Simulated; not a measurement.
The reference is Li2Se in the anti-fluorite structure (space group Fm-3m, No. 225; a = 6.0063 Å). Axes: x, y, z lie along the cube axes.

The values are results of DFT with PBE, PAW potentials and a 420 eV plane-wave cutoff, without spin-orbit coupling, not measurements.

Before the change:

The shortest interatomic distance is 2.601 Å and the pressure comes out as 0.00 GPa.

Now apply this change: biaxial strain −1.67 %, plane normal [111], relaxed out of plane (Cartesian); in-plane vectors clamped, the third vector and the atoms free.

Task: What happens to the ratio −ε⊥/ε∥?

Result: The ratio −ε⊥/ε∥ comes out as 0.44.

Task: Estimate the effect on the shortest interatomic distance.

Result: The shortest interatomic distance decreases by 0.033 Å to 2.568 Å.

Task: What does the calculation give for the energy relative to the base after the change?

Result: The energy goes up by 2.6 meV/atom.

Task: Estimate the effect on the pressure.

Result: The pressure (mean of the normal stresses, compression positive) goes from zero to 0.95 GPa.

Stability against distortions was not tested.
